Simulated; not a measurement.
The parent structure is TiO2 in the anatase structure (space group I4_1/amd, No. 141; a = 3.7697 Å, c = 9.5521 Å). Axes: x, y, z lie along a, b, c of the conventional cell.

Computed with PBEsol, no spin-orbit coupling.

Before the change:

Width of the top valence band: 0.84 eV

One thing is altered: the cell is stretched by 4.11 % along z with no lateral relaxation, atoms relaxed at fixed cell.

**Question.** What happens to the width of the top valence band and stress?

**Answer.** The width of the top valence band drops by 0.10 eV (0.84 eV → 0.74 eV); the stress (xx, yy, zz, yz, xz, xy; compression positive) is (-5.78, -5.78, -7.71, 0.00, 0.00, 0.00) GPa.

The levels and masses belong to the bands next to the band gap. The cells carry an imposed strain or load. Stability against distortions was not tested. The base started in C2/c and relaxed to I4_1/amd at this level. The final runs are not spin-polarised.
